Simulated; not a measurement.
Consider InAs in the zinc blende structure (space group F-43m, No. 216; a = 6.110 Å). Axes: x, y, z lie along the cube axes.

Calculations: Kohn–Sham DFT with the r2SCAN functional, run with PAW and 500 eV plane waves, scalar-relativistic without spin-orbit coupling.

Base values:

The pressure is 0.0 GPa and the valley order is Γ 0.08 eV; L along ⟨111⟩ 1.25 eV.

Now apply this change: the cell is stretched by 0.50 % along z with no lateral relaxation; the atoms relax in the strained cell.

### Question
Predict the new pressure, energy relative to the base and valley order.

### Answer
The pressure (mean of the normal stresses, compression positive) goes from zero to -0.3 GPa; the energy is nearly the same; the valley order (the lowest conduction-band minima on the path, energy above the VBM, named in the base's zone) changes from Γ 0.08 eV; L along ⟨111⟩ 1.25 eV to Γ 0.05 eV; L along [111] 1.23 eV.

The levels and masses belong to the bands next to the band gap. Stability against distortions was not tested. All final runs are without spin polarisation. The gaps at Γ are comparable to the width of the smearing, 0.05 eV.
